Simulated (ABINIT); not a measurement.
## ABINIT run on TiSi (Amm2, 2 atoms in the cell): self-consistent single point

Level of theory: PBEsol, norm-conserving pseudopotentials (PseudoDojo nc-sr-04 PBEsol standard) (plane waves; ABINIT).

The input file:

```
# TiSi, PseudoDojo nc-sr-04 PBEsol standard
pp_dirpath "./"
pseudos "Ti.upf, Si.upf"
acell 3*1.0
rprim
         7.2457390851    0.0000000000    0.0000000000
         0.0000000000    3.4459099191    4.0806311298
         0.0000000000   -3.4459099191    4.0806311298
natom 2
ntypat 2
znucl 22 14
typat 1 2
xcart
         0.0000000000   -0.0000000000    0.3659509997
         3.6228695426   -0.0000000000    4.5430482494
ecut 42 Ha
ixc -116133
occopt 3
tsmear 0.136 eV
nband 13
kptopt 1
ngkpt 11 16 16
nshiftk 1
shiftk 0 0 0
nstep 50
toldfe 1.0e-09
prtwf 0
prtden 0
```

The program printed (abridged):

```
 Symmetries : space group Am m 2 (# 38); Bravais oC (1-face-center ortho.)

 -outvars: echo values of preprocessed input variables --------
            acell      1.0000000000E+00  1.0000000000E+00  1.0000000000E+00 Bohr
             ecut      4.20000000E+01 Hartree
              ixc     -116133
         kptrlatt       11    0    0      0   16    0      0    0   16
          kptrlen      7.97031299E+01
            natom           2
            nband          13
            ngfft          45      32      32
             nkpt         438
            nstep          50
             nsym           4
           ntypat           2
           occopt           3
            rprim      7.2457390851E+00  0.0000000000E+00  0.0000000000E+00
                       0.0000000000E+00  3.4459099191E+00  4.0806311298E+00
                       0.0000000000E+00 -3.4459099191E+00  4.0806311298E+00
          spgroup          38
           toldfe      1.00000000E-09 Hartree
           tsmear      4.99790825E-03 Hartree
            typat      1  2
             xred      0.0000000000E+00  4.4839999997E-02  4.4839999997E-02
                       5.0000000000E-01  5.5666000000E-01  5.5666000000E-01
            znucl       22.00000   14.00000

== DATASET  1 ==================================================================

 Real(R)+Recip(G) space primitive vectors, cartesian coordinates (Bohr,Bohr^-1):
 R(1)=  7.2457391  0.0000000  0.0000000  G(1)=  0.1380121  0.0000000  0.0000000
 R(2)=  0.0000000  3.4459099  4.0806311  G(2)=  0.0000000  0.1450996  0.1225301
 R(3)=  0.0000000 -3.4459099  4.0806311  G(3)=  0.0000000 -0.1450996  0.1225301
 Unit cell volume ucvol=  2.0377174E+02 bohr^3
 Angles (23,13,12)=  8.03591831E+01  9.00000000E+01  9.00000000E+01 degrees

 getcut: wavevector=  0.0000  0.0000  0.0000  ngfft=  45  32  32
         ecut(hartree)=     42.000   => boxcut(ratio)=   2.05414

12 -116133 2 -1 1586                          pspcod,pspxc,lmax,lloc,mmax
     nproj     2     2     2

12 -116133 2 -1 1510                          pspcod,pspxc,lmax,lloc,mmax
     nproj     2     2     2

   3.62142206E+02                                ecore*ucvol(ha*bohr**3)

_setup2: Arith. and geom. avg. npw (full set) are    2649.282    2649.273

--- !BeginCycle
solver: {iscf: 7, nstep: 50, nline: 4, wfoptalg: 0, }
tolerances: {toldfe: 1.00E-09, }
...

     iter   Etot(hartree)      deltaE(h)  residm     vres2
 ETOT  1  -63.508174321057    -6.351E+01 1.592E-01 5.749E+01
 ETOT  2  -63.501132098611     7.042E-03 1.456E-01 4.448E+02
 ETOT  3  -63.574801585149    -7.367E-02 1.994E-02 1.647E+01
 ETOT  4  -63.577558058926    -2.756E-03 1.177E-02 1.345E-02
 ETOT  5  -63.577564432370    -6.373E-06 9.950E-03 1.801E-03
 ETOT  6  -63.577564833872    -4.015E-07 1.018E-02 1.839E-04
 ETOT  7  -63.577564871304    -3.743E-08 1.622E-02 1.246E-05
 ETOT  8  -63.577564873817    -2.513E-09 1.284E-02 5.971E-07
 ETOT  9  -63.577564873965    -1.479E-10 7.429E-03 1.627E-08
 ETOT 10  -63.577564873972    -6.317E-12 3.646E-03 2.215E-11

 At SCF step   10, etot is converged :
  for the second time, diff in etot=  6.317E-12 < toldfe=  1.000E-09

 Cartesian components of stress tensor (hartree/bohr^3)
  sigma(1 1)=  2.69372757E-04  sigma(3 2)=  0.00000000E+00
  sigma(2 2)=  2.50127347E-04  sigma(3 1)=  0.00000000E+00
  sigma(3 3)=  2.57734703E-04  sigma(2 1)=  0.00000000E+00

 ----iterations are completed or convergence reached----

 reduced coordinates (array xred) for    2 atoms
       0.000000000000      0.044839999997      0.044839999997
       0.500000000000      0.556659999996      0.556659999996
 cartesian forces (eV/Angstrom) at end:
    1     -0.00000000000000    -0.00000000000000     0.03102797971926
    2     -0.00000000000000    -0.00000000000000    -0.03102797971926
 frms,max,avg= 1.7914012E-02 3.1027980E-02   0.000E+00  0.000E+00 -1.642E-06 e/A
 length scales=  1.000000000000  1.000000000000  1.000000000000 bohr
              =  0.529177208590  0.529177208590  0.529177208590 angstroms
 Fermi (or HOMO) energy (hartree) =   0.35825   Average Vxc (hartree)=  -0.42824
 Eigenvalues (hartree) for nkpt= 438  k points:
 kpt#   1, nband= 13, wtk=  0.00036, kpt=  0.0000  0.0000  0.0000 (reduced coord)
  -1.71810   -0.85467   -0.84100   -0.83714   -0.06361    0.27391    0.30004    0.32143
   0.41724    0.44233    0.45860    0.54152    0.57332
      occupation numbers for kpt#   1
   2.00000    2.00000    2.00000    2.00000    2.00000    2.00000    1.99998    1.99874
   0.00001    0.00000    0.00000    0.00000    0.00000
 prteigrs : prtvol=0 or 1, do not print more k-points.

--- !EnergyTerms
comment             : Components of total free energy in Hartree
kinetic             :  2.51358437631889E+01
hartree             :  1.51289538985286E+01
xc                  : -1.02438075617897E+01
Ewald energy        : -4.45797100285574E+01
psp_core            :  1.77719547108517E+00
local_psp           : -5.18004667817538E+01
non_local_psp       :  1.00739687330604E+00
internal            : -6.35745943659922E+01
'-kT*entropy'       : -2.97050797940055E-03
total_energy        : -6.35775648739716E+01
total_energy_eV     : -1.73003352266969E+03
band_energy         : -6.79065907268297E+00
...

-Cartesian components of stress tensor (GPa)         [Pressure= -7.6223E+00 GPa]
- sigma(1 1)=  7.92521880E+00  sigma(3 2)=  0.00000000E+00
- sigma(2 2)=  7.35899939E+00  sigma(3 1)=  0.00000000E+00
- sigma(3 3)=  7.58281548E+00  sigma(2 1)=  0.00000000E+00

 Calculation completed.
```

The run converged in 10 iterations.

The starting cell comes from a database of computed structures (which also holds hypothetical and non-ambient phases and stackings), without a prior relaxation at this level. Its lattice was rescaled by a random factor within 2.5 % of one. Spin polarisation is off. With a pressure of about -8 GPa the cell is away from its equilibrium volume at this level.

Cost on one core of a shared machine: roughly 4 min.
